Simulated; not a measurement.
**Migration barriers: interstitial Rb in RbBr (Fm-3m), charge state +1**

Consider interstitial Rb in RbBr (Fm-3m), charge state +1. Computed with PBE, PAW (plane waves to 420 eV).

Cell of 64 host sites held at the relaxed PBE lattice; the Γ point alone; Fermi-Dirac width 0.01 eV, spin-restricted; finite-size errors left in. No zero-point or tunnelling terms. The charge state is imposed; whether it is stable for some Fermi level was not computed. Sites that were not tried may lie lower.

Barriers: single points on a 2×2×2 k-point mesh shifted by half a step at the bands' geometries.

```csv
Route,Start site over the lowest site run (eV),Hop (Å),Forward barrier (eV),Backward barrier (eV),Neighbours at the start,Neighbours at the saddle,Saddle order,"Forward, on the band's own sampling (eV)"
"a concerted move, in which Rb travels most",0.00,3.49,0.48,0.48,4 Br at 3.14; 4 Rb at 3.56 Å,"2 Br at 3.05; Rb at 3.34, Rb at 3.36 Å","not checked, on a symmetry element",0.46
```

Paths come from CI-NEB runs.  A band can be held on a symmetry element, so unchecked saddle points there may be too high.
